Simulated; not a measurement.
Base system: CoPdO2 (space group R-3m, No. 166; a = 2.826 Å, c = 17.754 Å (hexagonal axes); not spin-polarised; relaxed with 0.1 eV smearing). Axes: x lies along a and z along c of the hexagonal cell.

The values are results of DFT with r2SCAN, PAW potentials and a 500 eV plane-wave cutoff, spin-orbit coupling left out, not measurements.

One thing is altered: the cell is compressed by 4.94 % along x with no lateral relaxation; the atoms relax in the strained cell.

Task: Predict the stress tensor and what it implies for the stiffness.

Result: Stress of the strained cell less that of the base (GPa, compression positive):
```
   20.1     0.0     0.0
    0.0     7.5    -0.3
    0.0    -0.3     8.0
```

Then −Δσ_ii/ε with ε = -0.0494 gives secant stiffness values (nonlinear terms included at this strain): C11 ≈ 407 GPa, C12 ≈ 151 GPa and C13 ≈ 161 GPa.

As a check, the harmonic strain energy −½ V₀ Δσ:ε is 32 meV/atom; the computed energy rise is 30 meV/atom.

No phonon test of stability was made. No Hubbard U is applied. Both the base and the strained cell were run without spin polarisation, and both are metallic.
